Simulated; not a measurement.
**AgI in the zinc blende structure (space group F-43m, No. 216)**

```
CELL_PARAMETERS angstrom
      0.00000     3.28817     3.28817
      3.28817     0.00000     3.28817
      3.28817     3.28817     0.00000
ATOMIC_POSITIONS crystal
  I  0.75000 0.75000 0.75000
  Ag 0.00000 0.00000 0.00000
```

Computed with Kohn–Sham DFT with the r2SCAN functional, run with PAW and 500 eV plane waves, no spin-orbit coupling. Γ-centred 9×9×9 mesh, Fermi–Dirac width 0.05 eV.

```json
{
 "volume_per_atom": "35.55 Å³",
 "density": "5.48 g/cm³",
 "band_gap": "1.82 eV, direct at Γ",
 "electron_mass": "0.20 mₑ",
 "Hole mass (degenerate bands, along [100])": "0.26, 0.76, 0.76 mₑ",
 "Lowest conduction-band minima above the VBM": "Γ 1.82 eV; L along ⟨111⟩ 3.26 eV",
 "total_energy": "-7566.292 eV/atom (σ→0; compares only within this code and set-up)"
}
```

Spin-orbit coupling, missing from the scalar runs, can matter with I. Effective masses come from finite differences of ±0.01 Å⁻¹. Whether these cells are dynamically stable was not tested.
